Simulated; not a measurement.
**Bulk modulus B0 of chalcopyrite LiInTe₂ at several levels of theory**

No measured value is used here.

| level (code) | value (GPa) | cell (Å³/atom) |
|---|---|---|
| LDA | 28.6 | 31.06 |
| BLYP | 20.4 | 36.24 |
| PBE | (withheld) | 34.08 |
| RPBE | (withheld) | 35.76 |
| PBE-D3(BJ) | 27.9 | 31.98 |
| PBE-D4 | 27.7 | 32.13 |
| r²SCAN | 25.9 | 33.38 |
| r²SCAN-D4 | (withheld) | 32.87 |
| r²SCAN+rVV10 | 27.7 | 32.66 |

Problem. Fill in the missing entries.

Solution. 
- PBE, value (GPa): 23.4
- RPBE, value (GPa): 20.9
- r²SCAN-D4, value (GPa): 27.1

BLYP, RPBE: the cell is over a tenth larger than the published one (the structure stays chalcopyrite; both functionals tend to bind such solids too weakly). Each level is taken at its own relaxed cell. Cutoffs differ between the levels. The program's density-functional and Hartree–Fock values are scalar-relativistic unless marked +SOC, with PAW data made under PBE.
